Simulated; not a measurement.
**hcp Mg (cut as (0 0 1), relaxed to a (1 0 0)-like film) on wurtzite ZnO (1 0 0) (film strained to the substrate, started from cuts of the bulks and a machine-learned relaxation; slabs Zn10O10 and Mg8, which can lie off the formulas)**

A periodic stack without vacuum, hcp Mg (0 0 1) on wurtzite ZnO (1 0 0) (film strained to the substrate, started from cuts of the bulks and a machine-learned relaxation; slabs Zn10O10 and Mg8, which can lie off the formulas): substrate slab Zn10O10, film Mg8, surface cells [[0, 1], [-1, 0]] and [[-1, 1], [-1, -1]], film strained by -4.5 and +2.5 %, outermost planes OZn/OZn and Mg/Mg as cut, which need not be the usual terminations and can put a slab off its formula.

The start was prepared with a machine-learned potential, and the result is one local minimum, with the in-plane cell held and forces under 0.04 eV/Å; the Mg film did not stay (0 0 1). It reordered to hcp stacking with a (1 0 0) plane at the interface and its c axis along the first cell vector, like the ZnO below it. The film strains above refer to the (0 0 1) cut, not to this relaxed film.

All values below come from PBE (plane waves to 420 eV, PAW). Spin–orbit coupling is left out; the runs are not spin-polarised; PBE gaps are too small against experiment. Its k-point mesh 6×10×1, Fermi–Dirac width 0.05 eV.

```
Quantity                                                                                                                                                                               Value
--------------------------------------------------------------------------------  ----------------------------------------------------------------------------------------------------------
interface area                                                                                                                                                                       17.4 Å²
period                                                                                                                                                                               24.83 Å
heights between the nearest atoms of the two slabs at the two interfaces                                                                                                     1.66 and 1.66 Å
Mg–Zn contacts across the interfaces within 1.22 times the sum of covalent radii                                                                                              8, mean 3.06 Å
Mg–O contacts across the interfaces within 1.22 times the sum of covalent radii                                                                                               2, mean 1.94 Å
estimate of the barrier                                                           withheld, since the Fermi level falls at or inside a band of the host, which a slab this thin can't settle
```

```yaml
crystal:
  lattice:
    - [5.29386, 0.00007, 0.04598]
    - [-0.00006, 3.27943, 0.03485]
    - [-0.21563, 1.36507, 24.84447]
  atoms:
    - { symbol: Zn, position: [0.54561, 0.48083, 0.08662] }
    - { symbol: Zn, position: [0.03497, 0.00333, 0.04112] }
    - { symbol: O, position: [0.92459, 0.48255, 0.08293] }
    - { symbol: O, position: [0.41919, 0.99947, 0.04913] }
    - { symbol: Zn, position: [0.54701, 0.92564, 0.19996] }
    - { symbol: Zn, position: [0.04651, 0.44563, 0.15961] }
    - { symbol: O, position: [0.92578, 0.92659, 0.19794] }
    - { symbol: O, position: [0.42490, 0.44452, 0.16207] }
    - { symbol: Zn, position: [0.54633, 0.37003, 0.31410] }
    - { symbol: Zn, position: [0.04629, 0.88975, 0.27433] }
    - { symbol: O, position: [0.92524, 0.37076, 0.31248] }
    - { symbol: O, position: [0.42519, 0.88898, 0.27598] }
    - { symbol: Zn, position: [0.54697, 0.81309, 0.42888] }
    - { symbol: Zn, position: [0.04747, 0.33321, 0.38845] }
    - { symbol: O, position: [0.92545, 0.81437, 0.42640] }
    - { symbol: O, position: [0.42620, 0.33220, 0.39052] }
    - { symbol: Zn, position: [0.53718, 0.25342, 0.54740] }
    - { symbol: Zn, position: [0.04725, 0.77634, 0.50173] }
    - { symbol: O, position: [0.92105, 0.25772, 0.53933] }
    - { symbol: O, position: [0.42608, 0.77434, 0.50560] }
    - { symbol: Mg, position: [0.51054, 0.69971, 0.64767] }
    - { symbol: Mg, position: [0.02866, 0.21687, 0.61421] }
    - { symbol: Mg, position: [0.00715, 0.66271, 0.72156] }
    - { symbol: Mg, position: [0.50526, 0.14392, 0.75734] }
    - { symbol: Mg, position: [0.50480, 0.58875, 0.86678] }
    - { symbol: Mg, position: [0.00429, 0.10655, 0.83107] }
    - { symbol: Mg, position: [0.00622, 0.55137, 0.94072] }
    - { symbol: Mg, position: [0.52366, 0.03469, 0.97406] }
```
